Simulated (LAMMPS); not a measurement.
Size effects in liquid Cu at 1490 K and zero pressure.

Computed with classical MD, pair style eam/alloy, file Cu_zhou.eam.alloy, run in LAMMPS.

```csv
atoms,volume,first peak of g(r),D(Cu),rough cost (core-seconds per simulated ps)
108,13.592 ± 0.004 Å³/atom,"2.46 Å, height 2.5",(3.9 ± 0.4) × 10^-5 cm²/s,0.5
256,13.617 ± 0.002 Å³/atom,"2.47 Å, height 2.4",(5.9 ± 0.2) × 10^-5 cm²/s,1.2
2048,13.627 ± 0.003 Å³/atom,"2.47 Å, height 2.4",(6.2 ± 0.3) × 10^-5 cm²/s,12
```

Periodic images slow diffusion in small cells, by a term that falls as 1/L. The drop from 256 to 108 atoms is far too large for that term alone. At 108 atoms the mean square displacement didn't grow linearly with time (log-log slope 0.87, against 1.01 and 0.99 in the larger cells), so that D isn't a settled value. Costs are rough.

Errors of D are the spread over four groups of atoms in one short run; a floor of about 5 %, a picked value, is safer.

The ± values are statistical; the model's systematic error is not in them.
